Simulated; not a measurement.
Rutile ZnF₂, treated with PBE (PAW).

Settings: plane-wave cutoff 500 eV, 8×4×1 k mesh (along the axes of the cell as run), gaussian smearing 0.02 eV, scalar-relativistic PAW data made under PBE.

Q: Give the computed surface energy of the (110) face and ionisation potential of the slab.

A: 
surface energy of the (110) face: 0.37 J/m²
ionisation potential of the slab: 8.32 eV

The slab of 24 atoms is relaxed and unreconstructed.

It cost roughly 9 core-minutes of CPU time.
